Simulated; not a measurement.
**Pressure series in ZnSnP2**

Start from ZnSnP₂ in the chalcopyrite structure (space group I-42d, No. 122; a = 5.7024 Å, c = 11.4360 Å).

Cell and atoms are relaxed at each pressure.

Calculations: PBE/PAW, no SOC, earlier PAW set.

| change | volume per atom | band gap |
|---|---|---|
| base | 23.24 Å³ | 0.68 eV |
| pressure −2 GPa | 24.03 Å³ | 0.51 eV |
| pressure −1 GPa | 23.62 Å³ | 0.60 eV |
| pressure 1.8 GPa | 22.64 Å³ | 0.80 eV |
| pressure 4.2 GPa | 21.96 Å³ | 0.95 eV |
| pressure 9 GPa | 20.86 Å³ | 1.16 eV |
| pressure 18 GPa | 19.36 Å³ | 0.98 eV |
| pressure 45 GPa | 16.72 Å³ | 0.49 eV |
| pressure 60 GPa | 15.79 Å³ | 0.22 eV |

Load acts through the strain it causes; cell and atoms are relaxed under it. Whether these cells are dynamically stable was not tested. Competing high-pressure phases were not computed. The zero or small gap of ZnSnP2 under pressure 60 GPa can change with the level of theory.
